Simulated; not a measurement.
## TiO2, pressure series

The parent structure is TiO2 in the rutile structure (space group P4_2/mnm, No. 136).

Space group P4₂/mnm (No. 136); a = b = 4.591 Å, c = 2.939 Å, α = β = γ = 90.00°

```
atom  site  symmetry       x       y       z
----  ----  --------  ------  ------  ------
Ti      2a      m.mm  0.0000  0.0000  0.0000
O       4f      m.2m  0.3044  0.3044  0.0000
```

Cell and atoms are relaxed at each pressure.

Levels (PAW): PBEsol (420 eV, no spin-orbit coupling); r2SCAN (500 eV, no spin-orbit coupling); HSE06 (420 eV, no spin-orbit coupling).

Band gaps by level, all at the geometries relaxed with PBEsol:

```
case               PBEsol      r2SCAN       HSE06
----------------  -------  ----------  ----------
base              1.87 eV     2.24 eV     3.40 eV
pressure −2 GPa   1.87 eV     2.23 eV  (withheld)
pressure −1 GPa   1.87 eV     2.24 eV     3.40 eV
pressure 0.7 GPa  1.87 eV     2.24 eV     3.41 eV
pressure 1.5 GPa  1.87 eV     2.25 eV     3.41 eV
pressure 5 GPa    1.88 eV  (withheld)     3.43 eV
pressure 7.5 GPa  1.89 eV  (withheld)     3.45 eV
pressure 10 GPa   1.90 eV     2.29 eV     3.47 eV
```

Problem. Complete the table.

Solution. 
- pressure −2 GPa, HSE06: 3.39 eV
- pressure 5 GPa, r2SCAN: 2.26 eV
- pressure 7.5 GPa, r2SCAN: 2.28 eV

Single points use the geometry relaxed with PBEsol. Load acts through the strain it causes; cell and atoms are relaxed under it. Stability against distortions was not tested. Competing high-pressure phases were not computed. All final runs are without spin polarisation.
